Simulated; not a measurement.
**What Sn → Ge does to Mg2Sn**

The reference is Mg2Sn (space group Fm-3m, No. 225; a = 6.761 Å).

Perturbation: Ge takes the place of Sn on all its sites; the structure is relaxed again.

Level of theory: Kohn–Sham DFT with the r2SCAN functional, run with PAW and 500 eV plane waves, spin-orbit coupling left out. k-mesh 9×9×9 (Γ-centred); smearing 0.05 eV (Fermi–Dirac), for the changed cell.

The density decreases by 0.475 g/cm³ (3.60 g/cm³ → 3.12 g/cm³) and the lattice parameter a shrinks by 39.45 pm (676.1 pm → 636.7 pm). The space group stays Fm-3m (No. 225) and the shortest interatomic distance shrinks by 17.1 pm to 275.7 pm. The band gap increases by 0.24 eV to 0.44 eV and the gap character stays indirect, Γ → X. The smallest direct gap shrinks by 0.34 eV (2.01 eV → 1.67 eV) and the width of the top valence band hardly moves (2.78 eV against 2.76 eV). The electron mass goes from 1.0 mₑ along k, 0.14 mₑ across (off the special points) to 0.53 mₑ along k, 0.19 mₑ across (at X) and the hole mass (degenerate bands, along [100]) changes from 0.12, 0.24, 0.24 mₑ (at Γ) to 0.11, 0.34, 0.34 mₑ (at Γ).

Effective masses come from finite differences of ±0.01 Å⁻¹. Along k means along the line from Γ to the band edge. Stability against distortions was not tested.
